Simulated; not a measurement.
The parent structure is InN in the wurtzite structure (space group P6_3mc, No. 186).

```xyz
4
Lattice="3.5475 0.0000 0.0000 -1.7737 3.0722 0.0000 0.0000 0.0000 5.7226" Properties=species:S:1:pos:R:3 pbc="T T T"
In     1.7737     1.0241     0.0129
In     0.0000     2.0481     2.8742
N      1.7737     1.0241     3.5648
N      0.0000     2.0481     0.7035
```

The other end (x = 1) is GaN in the wurtzite structure (space group P6_3mc, No. 186): 11.37 Å³/atom, gap 2.35 eV.

All numbers come from DFT with r2SCAN, PAW potentials and a 500 eV plane-wave cutoff, no spin-orbit coupling.

Perturbation: a fraction x = 0.5 of the In sites is given to Ga, ordered in a cell of 12 atoms (starting symmetry Cm) and fully relaxed.

Tabulated Pauling electronegativity and covalent radius: In 1.78, 1.42 Å; Ga 1.81, 1.22 Å.

Starting cell:

```
CELL_PARAMETERS angstrom
     -3.37962     0.00000     0.00000
      1.68981    -2.92684    -5.45175
      0.00000    -5.85367     5.45175
ATOMIC_POSITIONS crystal
  Ga 0.44369 0.88738 0.88964
  In 0.77702 0.55405 0.55631
  In 0.11036 0.22072 0.22298
  In 0.72147 0.44294 0.94520
  Ga 0.05480 0.10960 0.61186
  Ga 0.38814 0.77627 0.27853
  N  0.23680 0.47360 0.09654
  N  0.57013 0.14026 0.76320
  N  0.90346 0.80693 0.42987
  N  0.84791 0.69582 0.81876
  N  0.18124 0.36248 0.48542
  N  0.51458 0.02915 0.15209
```

Estimate the effect on the mixing energy.

The mixing energy amounts to +0.05 eV/atom (to 0.01 eV only: unlike meshes or grids).

What does the calculation give for the mean first-shell distances after the change?

The mean first-shell distances amounts to In–N 2.143 Å (end compound: three bonds of 2.161 Å and one of 2.171 Å), Ga–N 1.975 Å (end compound: three bonds of 1.946 Å and one of 1.953 Å).

These are small ordered cells, not random alloys; other orderings at the same x differ. Whether these cells are dynamically stable was not tested. The zero or small gap of InN can change with the level of theory.
